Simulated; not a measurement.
A structure of Pb-slab on SnS2 (a run towards one local minimum of the spacing) (SnS2 octahedral (1T); the planes next to the gap being S below and Pb above; layers strained to one cell) off equilibrium:

```yaml
crystal:
  lattice:
    - [3.66429, 0.00000, 0.00000]
    - [-1.83214, 3.17337, 0.00000]
    - [0.00000, 0.00000, 32.45100]
  atoms:
    - { symbol: S, position: [0.66667, 0.33333, 0.27734] }
    - { symbol: Sn, position: [0.00000, 0.00000, 0.32295] }
    - { symbol: S, position: [0.33333, 0.66667, 0.36856] }
    - { symbol: Pb, position: [0.00000, 0.00000, 0.45792] }
    - { symbol: Pb, position: [0.66667, 0.33333, 0.54617] }
    - { symbol: Pb, position: [0.33333, 0.66667, 0.63441] }
    - { symbol: Pb, position: [0.00000, 0.00000, 0.72266] }
```

Method: PBE (plane waves to 420 eV, PAW). Scalar-relativistic, without spin–orbit coupling. Its k-point mesh 15×15×1, Fermi–Dirac width 0.05 eV. A dipole correction is on.

Q: What forces act on the atoms (eV/Å, in the order given)?

A: 
| atom | Fx | Fy | Fz |
|---|---|---|---|
| S1 | 0.000 | 0.000 | -0.079 |
| Sn2 | 0.000 | 0.000 | -0.617 |
| S3 | 0.000 | 0.000 | 0.585 |
| Pb4 | 0.000 | 0.000 | 0.212 |
| Pb5 | 0.000 | 0.000 | -0.080 |
| Pb6 | 0.000 | 0.000 | 0.176 |
| Pb7 | 0.000 | 0.000 | -0.198 |
